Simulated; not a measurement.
For antifluorite Li₂O, B3LYP (VWN-RPA form) (PAW) gives:

```
Property                              Result
------------------------------  ------------
equilibrium lattice constant a       4.582 Å
bulk modulus B0                     86.6 GPa
cohesive energy                 3.90 eV/atom
band gap at the measured cell        7.23 eV
elastic constant C11                 219 GPa
elastic constant C44                61.4 GPa
Voigt–Reuss–Hill shear modulus      74.5 GPa
```

Question: What does Hartree–Fock (plane waves, PAW) give for the same quantities?

Answer: 
- lattice constant a: 4.557 Å (drops by 0.5 %)
- bulk modulus: 95.1 GPa (rises by 9.8 %)
- cohesive energy: 2.67 eV/atom (shrinks by 1.23 eV/atom)
- band gap at the measured cell: 15.07 eV (increases by 7.84 eV)
- elastic constant C11: 238 GPa (rises by 8.7 %)
- elastic constant C44: 69.1 GPa (increases by 13 %)
- Voigt–Reuss–Hill shear modulus: 82.3 GPa (rises by 10 %)

For comparison: lattice constant a 4.573 Å (measured, low temperature, a(T) extrapolated to 0 K; zero-point expansion not removed; as tabulated in Shukla et al. (1998), arXiv:cond-mat/9803380); bulk modulus 89 GPa (measured, low temperature, extrapolated to 0 K; zero-point effect not removed; as tabulated in Shukla et al. (1998), arXiv:cond-mat/9803380); cohesive energy 4.06 ± 0.03 eV/atom (worked out here from tabulated enthalpies at 298 K, copied from a table, unchecked, brought to a static lattice with a Debye model, atoms in their spin–orbit ground levels; inputs from the CRC Handbook); band gap 8 eV (measured, temperature not stated, no zero-point or thermal correction; as tabulated in Das et al. (2018), arXiv:1807.05623).

Changes are worked out from the printed values.

Unless a cell is named, each level is at its own relaxed cell (B3LYP (VWN-RPA form) 8.02, Hartree–Fock 7.89 Å³/atom).

Density-functional gaps are differences of (generalised) Kohn–Sham levels.

The program's density-functional and Hartree–Fock values are scalar-relativistic unless marked +SOC, with PAW data made under PBE.
